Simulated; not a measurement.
Step 1 of the relaxation of Ru vacancy + Ir on the Ru site in hcp Ru, charge 0: positions (Å) and forces (eV/Å). Level of theory: PBE, PAW (plane waves to 420 eV). 4×4×4 shifted k-points, no spin polarisation. The relaxation began from host sites. No random moves were made, so the site's symmetry is held.

```
47
Lattice="8.1642 0.0000 0.0000 0.0000 9.4272 0.0000 0.0000 0.0000 8.5861" Properties=species:S:1:pos:R:3:forces:R:3 pbc="T T T"
Ru     0.0000     3.1429     3.2198   -0.0543   -0.6048    0.1002
Ru     1.3607     0.7861     3.2198   -0.4179    0.2073    0.0444
Ir     1.3607     3.9275     1.0733   -0.0474   -0.1930    0.0000
Ru     0.0000     1.5707     5.3663   -0.0238    0.0435    0.0000
Ru     0.0000     3.1429     7.5128   -0.0543   -0.6048   -0.1002
Ru     1.3607     0.7861     7.5128   -0.4179    0.2073   -0.0444
Ru     1.3607     3.9275     5.3663   -0.1351   -0.0276    0.0000
Ru     0.0000     6.2843     1.0733   -0.0514    0.1051    0.0000
Ru     0.0000     7.8565     3.2198   -0.0065    0.2176   -0.0052
Ru     1.3607     5.4997     3.2198    0.0282    0.0842    0.1508
Ru     1.3607     8.6411     1.0733   -0.0346    0.0850    0.0000
Ru     0.0000     6.2843     5.3663    0.0243    0.0382    0.0000
Ru     0.0000     7.8565     7.5128   -0.0065    0.2176    0.0052
Ru     1.3607     5.4997     7.5128    0.0282    0.0842   -0.1508
Ru     1.3607     8.6411     5.3663    0.0654    0.1430    0.0000
Ru     2.7214     1.5707     1.0733    0.2220   -0.0367    0.0000
Ru     2.7214     3.1429     3.2198   -0.1039   -0.0954    0.1246
Ru     4.0821     0.7861     3.2198   -0.0116   -0.0708   -0.0184
Ru     4.0821     3.9275     1.0733    0.1390   -0.0402    0.0000
Ru     2.7214     1.5707     5.3663   -0.0295   -0.0724    0.0000
Ru     2.7214     3.1429     7.5128   -0.1039   -0.0954   -0.1246
Ru     4.0821     0.7861     7.5128   -0.0116   -0.0708    0.0184
Ru     4.0821     3.9275     5.3663   -0.0021   -0.1027    0.0000
Ru     2.7214     6.2843     1.0733   -0.3097    0.2280    0.0000
Ru     2.7214     7.8565     3.2198    0.0120   -0.0569   -0.0119
Ru     4.0821     5.4997     3.2198    0.0534    0.0206    0.1020
Ru     4.0821     8.6411     1.0733   -0.0555   -0.0236    0.0000
Ru     2.7214     6.2843     5.3663   -0.0498    0.0315    0.0000
Ru     2.7214     7.8565     7.5128    0.0120   -0.0569    0.0119
Ru     4.0821     5.4997     7.5128    0.0534    0.0206   -0.1020
Ru     4.0821     8.6411     5.3663   -0.0118    0.0612    0.0000
Ru     5.4428     1.5707     1.0733   -0.2189    0.0077    0.0000
Ru     5.4428     3.1429     3.2198    0.1731   -0.0269    0.0218
Ru     6.8035     0.7861     3.2198    0.4183    0.2478    0.0200
Ru     6.8035     3.9275     1.0733   -0.0869   -0.1102    0.0000
Ru     5.4428     1.5707     5.3663    0.0536   -0.0756    0.0000
Ru     5.4428     3.1429     7.5128    0.1731   -0.0269   -0.0218
Ru     6.8035     0.7861     7.5128    0.4183    0.2478   -0.0200
Ru     6.8035     3.9275     5.3663    0.1049   -0.0595    0.0000
Ru     5.4428     6.2843     1.0733    0.4198    0.0373    0.0000
Ru     5.4428     7.8565     3.2198   -0.0106   -0.0672   -0.0090
Ru     6.8035     5.4997     3.2198   -0.0769    0.0384    0.0538
Ru     6.8035     8.6411     1.0733    0.0509    0.0583    0.0000
Ru     5.4428     6.2843     5.3663    0.0224   -0.0041    0.0000
Ru     5.4428     7.8565     7.5128   -0.0106   -0.0672    0.0090
Ru     6.8035     5.4997     7.5128   -0.0769    0.0384   -0.0538
Ru     6.8035     8.6411     5.3663   -0.0521    0.1195    0.0000
```

The cell's energy here lies 0.097 eV above the relaxed end, reached after 4 steps.
